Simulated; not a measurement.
Start from AlSb in the zinc blende structure (space group F-43m, No. 216; a = 6.226 Å). Axes: x, y, z lie along the cube axes.

Levels (PAW): PBE (420 eV, spin-orbit coupling left out); PBE+SOC (420 eV, noncollinear with spin-orbit coupling).

Its gap is 1.24 eV with PBE and 1.03 eV with PBE+SOC.

Modification: uniaxial strain ε_yy = −1.06 %, all other strain components held at zero, atoms relaxed at fixed cell.

With PBE the gap becomes 1.18 eV.

Q: If the PBE+SOC correction stayed the same, what would the PBE+SOC gap be, and what does the PBE+SOC run give?

A: A rigid correction of -0.21 eV gives 0.97 eV. The PBE+SOC run gives 0.99 eV, so the two effects roughly add.

Single points use the geometry relaxed with PBE. Differences between runs with and without spin-orbit coupling are approximate. Spin-orbit coupling, missing from the scalar runs, can matter with Sb. Whether these cells are dynamically stable was not tested.
